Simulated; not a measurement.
Competing hops of B vacancy in BN (P6_3mc), charge state -3

Defect: B vacancy in BN (P6_3mc), charge state -3. The numbers are results of PBE, PAW (plane waves to 420 eV), not measurements.

Settings: 128 host sites, the relaxed PBE lattice, the Γ point alone, smearing 0.01 eV, spin-restricted, no image-charge correction. No zero-point or tunnelling terms. The host's phase is taken as given; its stability against other phases was not computed. The charge state is imposed; whether it is stable for some Fermi level was not computed. Forms of the defect that were not tried may lie lower.

Barriers: single points on a 2×2×2 k-point mesh shifted by half a step along c at the bands' geometries (they differ from the bands' own by up to 0.06 eV, and are uncertain by about as much).

```tsv
Route	Start site over the lowest site run (eV)	Hop (Å)	Forward barrier (eV)	Backward barrier (eV)	Neighbours at the start	Neighbours at the saddle	Saddle order	Forward, on the band's own sampling (eV)
one B atom jumps into the vacancy from a nearby B site	0.00	2.46	3.24	3.24	N at 1.46, N at 1.59, 2 N at 1.61 Å	B at 2.07; N at 1.38, 2 N at 1.89, 2 N at 1.93 Å	first order	3.27
one B atom jumps into the vacancy from a nearby B site	0.00	2.48	3.37	3.37	N at 1.47, 2 N at 1.58, N at 1.64 Å	B at 2.13, B at 2.14; N at 1.34, N at 1.44, N at 2.18, N at 2.19 Å	inconclusive, on a symmetry element	3.44
```

Paths come from nudged elastic bands with a climbing image. Of the routes that converged and passed our checks, the lowest saddle point lies 3.24 eV above the lowest of the sites run (one B atom jumps into the vacancy from a nearby B site); other sites, such as split forms, and other routes may lie lower. A band can be held on a symmetry element, so unchecked saddle points there may be too high.
